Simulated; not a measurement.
The parent structure is SnO$_{2}$ in the rutile structure (space group P4_2/mnm, No. 136; a = 4.828 Å, c = 3.238 Å).

The other end (x = 1) is PbO2 in the rutile structure (space group P4_2/mnm, No. 136): 14.82 Å³/atom, gap zero.

Calculations: unnamed code, PBE, PAW, cutoff 420 eV, without spin-orbit coupling, earlier PAW set.

Base values:

The band gap is 0.68 eV.

Now apply this change: Pb replaces 75.0 % of the Sn, ordered in a cell of 12 atoms (starting symmetry C2/m) and fully relaxed.

Starting cell:

```
SnPb3O8
1.0
   -5.03413     0.00000     0.00000
    0.00000    -5.03413     3.37646
    0.00000     5.03413     3.37646
Sn Pb O
1 3 8
Direct
  0.00000   0.00000   0.00000
  0.00000   0.50000   0.50000
  0.50000   0.00000   0.50000
  0.50000   0.50000   0.00000
  0.69340   0.84670   0.15330
  0.69340   0.34670   0.65330
  0.19340   0.15330   0.34670
  0.19340   0.65330   0.84670
  0.80660   0.84670   0.65330
  0.80660   0.34670   0.15330
  0.30660   0.65330   0.34670
  0.30660   0.15330   0.84670
```

Question: Estimate the effect on the band gap, deviation of the volume from the linear and mean first-shell distances.

Answer: The band gap becomes zero (base: 0.68 eV); the deviation of the volume from the linear (Vegard-type) interpolation is -0.3 %; the mean first-shell distances amounts to Sn–O 2.107 Å (shortest in the end compound: 2.089 Å), Pb–O 2.203 Å (shortest in the end compound: 2.207 Å).

Each cell is one ordered arrangement of few atoms, which overstates ordering effects compared with a random alloy. With Pb present, leaving out spin-orbit coupling can change the band edges. Stability against distortions was not tested. The final runs are not spin-polarised. The zero or small gap of SnPb3O8 and PbO2 can change with the level of theory.
